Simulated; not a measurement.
Base system: W in the bcc (W type) structure (space group Im-3m, No. 229; a = 3.184 Å; relaxed with 0.1 eV smearing). Axes: x, y, z lie along the cube axes.

Method: PBE/PAW, no spin-orbit coupling.

Base values:

- Shortest interatomic distance = 2.757 Å

It is then changed as follows: the cell is stretched by 1.50 % along z with no lateral relaxation, atoms relaxed at fixed cell.

Question: What does the calculation give for the energy relative to the base after the change?

Answer: The energy grows by 5.6 meV/atom.

Question: Estimate the effect on the stress.

Answer: The stress (xx, yy, zz, yz, xz, xy; compression positive) is (-2.9, -2.9, -7.3, 0.0, 0.0, 0.0) GPa.

Question: How does this affect the shortest interatomic distance?

Answer: The shortest interatomic distance rises by 0.014 Å to 2.771 Å.

The cells carry an imposed strain or load. Whether these cells are dynamically stable was not tested. All final runs are without spin polarisation.
